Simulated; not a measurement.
# Ge: stress against strain

Ge (diamond, Fd-3m, 23.909 Å³/atom at rest) under an equal strain ε in the (111) plane with the normal axis free, as in a coherent film. PBE in a plane-wave DFT program (PAW, default set), 420 eV, 14×14×14 Γ-centred mesh, Fermi-Dirac smearing 0.05 eV; ions are relaxed within the symmetry of each cell. Stress is positive for a compressed cell.

Here s stands for strain and y for stress xx.

| strain (%) | stress xx (GPa) |
|---|---|
| -1.25 | 1.93 |
| -0.83 | 1.25 |
| -0.42 | 0.62 |
| 0.00 | -0.01 |
| 0.42 | -0.59 |
| 0.83 | -1.14 |
| 1.25 | -1.69 |
| 2.50 | ? |

Question: Fit y against s with a straight line, and predict the withheld value at s = 2.50.

Answer: Means: s 0, y 0.053. About the means, the sum of products is -7.0169 and the sum of squares of s is 4.8556; the slope is their ratio. Least squares gives y = 0.053 - 1.4451·s. Residuals (row less fit): 0.071, -0.002, -0.040, -0.063, -0.036, 0.006, 0.063; standard error 0.056 (degrees of freedom: 5). The slope gives the biaxial elastic modulus of this plane = 145 ± 3 GPa. At the withheld row, y = 0.053 - 1.4451 × 2.50 = -3.560 GPa. The calculation gives -3.21 GPa, 0.350 GPa above the prediction (6.8 % of the range of y in the table). The row lies outside the fitted rows, so this is an extrapolation. From the scatter of the fitted rows alone, a prediction at this place has a standard error of 0.088 GPa, so the miss is 4.0 times that.

One order more, fitted to all 13 runs of the series, follows each within 0.02, so the miss is the next term of a smooth law. This level leaves no gap over 0.05 eV at strain -1.25, -0.83, -0.42, 0.00, 0.42, 0.83, 1.25, 2.50, where the mesh may be coarse. Rows are the converged runs of the series near zero and its far end; series whose fitted rows scatter by over a few per cent of the range, as at a crossing or softening among them, aren't shown in this form. Most that stay on the fit to the last digits aren't either.
